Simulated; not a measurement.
Take BAs in the zinc blende structure (space group F-43m, No. 216) as the base.

```
CELL_PARAMETERS angstrom
      0.00000     2.36609     2.36609
      2.36609     0.00000     2.36609
      2.36609     2.36609     0.00000
ATOMIC_POSITIONS crystal
  B  0.00000 0.00000 0.00000
  As 0.25000 0.25000 0.25000
```

Computed with LDA (PAW, no SOC).

For the base:

```
Property                                           Result
-----------------------------  --------------------------
Hole mass along [100]          0.23, 0.23, 0.24 mₑ (at Γ)
Pressure                                         0.00 GPa
Width of the top valence band                     5.37 eV
```

Modification: every lattice vector is shortened by 3.00 %; the atoms relax in the strained cell.

**Question.** Predict the new hole mass.

**Answer.** The hole mass (degenerate bands, along [100]) goes from 0.23, 0.23, 0.24 mₑ (at Γ) to 0.21, 0.21, 0.28 mₑ (at Γ).

**Question.** What happens to the pressure?

**Answer.** The pressure goes from zero to 16.16 GPa.

**Question.** Predict the new width of the top valence band.

**Answer.** The width of the top valence band rises by 0.568 eV, from 5.37 eV to 5.93 eV.

The levels and masses belong to the bands next to the band gap. Masses are band curvatures over ±0.01 Å⁻¹ around the edge. Stability against distortions was not tested.
